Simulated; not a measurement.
# Pb: energy against strain

Pb (fcc, Fm-3m, 32.006 Å³/atom at rest) under an equal strain ε in the (001) plane with the normal axis free, as in a coherent film. PBE in a plane-wave DFT program (PAW, default set), scalar-relativistic without spin-orbit coupling (which can matter for the elasticity of so heavy an element), 420 eV, 23×23×23 Γ-centred mesh, Fermi-Dirac smearing 0.10 eV; ions are relaxed within the symmetry of each cell.

Here s stands for strain and y for E less E0.

| strain (%) | E less E0 (meV/atom) |
|---|---|
| -1.50 | 1.29 |
| -1.00 | 0.56 |
| -0.50 | 0.13 |
| 0.00 | 0.00 |
| 0.50 | 0.17 |
| 1.00 | 0.64 |
| 1.50 | 1.36 |
| 3.00 | ? |

The 7 complete rows are fitted with a parabola, y against s. Least squares gives y = 0.005 + 0.0293·s + 0.5881·s². Residuals (row less fit): 0.006, -0.004, -0.007, -0.005, 0.003, 0.018, -0.012; standard error 0.012 (degrees of freedom: 4). Twice the quadratic coefficient over the volume, 2 × 0.5881 meV × 10⁴ × 0.1602 / 32.006 Å³, is twice the biaxial elastic modulus of this plane = 59 ± 0.5 GPa.

Problem. Predict the withheld y at s = 3.00 from the fit, and compare with the calculation.

Solution. y = 0.005 + 0.0293 × 3.0 + 0.5881 × 3.0² = 5.386 meV/atom. The calculation gives 4.82 meV/atom, 0.566 meV/atom below the prediction (11.7 % of the calculated value). The row lies outside the fitted rows, so this is an extrapolation. From the scatter of the fitted rows alone, a prediction at this place has a standard error of 0.047 meV/atom, so the miss is 12.0 times that.

One order more, fitted to all 13 runs of the series, follows each within 0.03, so the miss is the next term of a smooth law. In a metal these values are sensitive to mesh and smearing; energies are taken to zero smearing, stresses follow the free energy. Rows are the converged runs of the series near zero and its far end; series whose fitted rows scatter by over a few per cent of the range, as at a crossing or softening among them, aren't shown in this form. Most that stay on the fit to the last digits aren't either.
